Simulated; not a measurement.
Substrate model: beta-cristobalite SiO2(111) with single silanols, 2x2 cell, lowest Si atoms H-capped and held; cell 10.3 x 10.3 Å at 60°; in-plane lattice constant set by hand; about 7 Å thick over the host's atoms, 24 atoms held. Calculation: PBE-D3(BJ) (plane waves to 420 eV, PAW). k mesh 1 x 1 x 1. The slab states were run without spin polarisation. A thicker slab, a larger cell or a denser mesh can move such energies by a tenth of an eV or more. Each barrier is the saddle point's height over the relaxed start (climbing-image NEB, finished by a saddle search where needed); no vibrational corrections are included. The saddle order is not shown. The ends were relaxed from one prepared geometry each.

The reaction: HF replaces an OH group, which becomes water, the proton passing through a water molecule. It starts from HF and one H2O molecule, both adsorbed on the surface. Bonds to break: Si(12)-O(50), O(v0)-H(v1), F(a0)-H(a1). Bonds to form or keep: Si(12)-F(a0), O(50)-H(v1), O(v0)-H(a1).

Relaxed start, atoms near the reaction:

```
atom     x (Å)  y (Å)   z (Å)
------  ------  -----  ------
Si(0)    5.123  8.972   7.680
Si(5)    4.826  5.995   6.628
Si(8)   10.260  9.038   7.641
Si(9)    7.703  1.529   6.617
Si(12)   7.433  4.544   7.584
Si(13)   9.992  6.068   6.608
O(16)    5.069  7.590   6.795
O(17)    6.606  9.638   7.501
O(18)    9.179  1.081   7.101
O(28)   11.072  5.254   7.509
O(29)    5.923  5.130   7.487
O(30)    4.976  5.594   5.063
O(34)    6.570  0.789   7.512
O(35)   10.175  7.678   6.727
O(36)    7.572  3.154   6.767
O(41)    8.485  5.684   7.111
O(42)   10.136  5.604   5.064
O(48)    4.784  8.720   9.241
H(49)    5.463  8.356   9.848
O(50)    7.803  4.311   9.190
H(51)    7.488  3.504   9.622
O(54)   10.045  8.726   9.222
H(55)    9.527  7.940   9.491
O(v0)    8.701  6.528  10.416
H(v1)    8.444  5.653  10.010
H(v2)    9.330  6.326  11.128
F(a0)    6.576  7.729  11.071
H(a1)    7.408  7.265  10.846
```

### Question
Predict the barrier and the reaction energy of this step.

### Answer
Barrier 1.22 eV forward and 1.43 eV back, reaction energy -0.21 eV. This adsorbed start lies 0.15 eV over the lowest one found with the same atoms.

### Question
How long are the bonds that change, at the top of the path?

### Answer
| pair | start (Å) | top (Å) | end (Å) |
|---|---|---|---|
| Si(12)-O(50) | 1.67 | 1.77 | 4.86 |
| Si(12)-F(a0) | 4.80 | 2.04 | 1.62 |
| O(50)-H(v1) | 1.70 | 1.20 | 0.98 |
| O(v0)-H(v1) | 1.00 | 1.25 | 1.89 |
| O(v0)-H(a1) | 1.55 | 1.09 | 0.98 |
| F(a0)-H(a1) | 0.98 | 1.33 | 1.87 |

The cristobalite slab is an idealised model of a hydroxylated silica surface, not a relaxed bulk phase.
